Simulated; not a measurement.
**Sn2Pt in the cubic Laves (MgCu2 type) structure (space group Fd-3m, No. 227; a hypothetical phase, not in the database extracts checked)**

Sn$_{2}$Pt is taken in the cubic space group Fd-3m, origin choice 1 (No. 227), the cubic Laves (MgCu2 type) structure, Pearson symbol cF24. Conventional cell: a = b = c = 8.203 Å, α = β = γ = 90.00°. Sn on 16c is coordinated by 6 Sn at 2.900 Å and 6 Pt at 3.401 Å. Pt on 8b is surrounded by 12 Sn at 3.401 Å and 4 Pt at 3.552 Å. (Neighbours: up to the widest gap in distance over summed covalent radii, below 1.35, at either atom.)
(The calculation used a cell of 6 atoms; values per cell refer to that cell.)

Calculations: unnamed code, PBEsol, PAW, cutoff 420 eV, no SOC. Γ-centred 10×10×10 mesh, Fermi–Dirac width 0.05 eV.

```json
{
 "volume_per_atom": "23.00 Å³",
 "density": "10.41 g/cm³",
 "band_gap": "zero",
 "total_energy": "-8093.786 eV/atom (σ→0; compares only within this code and set-up)"
}
```

Whether these cells are dynamically stable was not tested. All final runs are without spin polarisation.
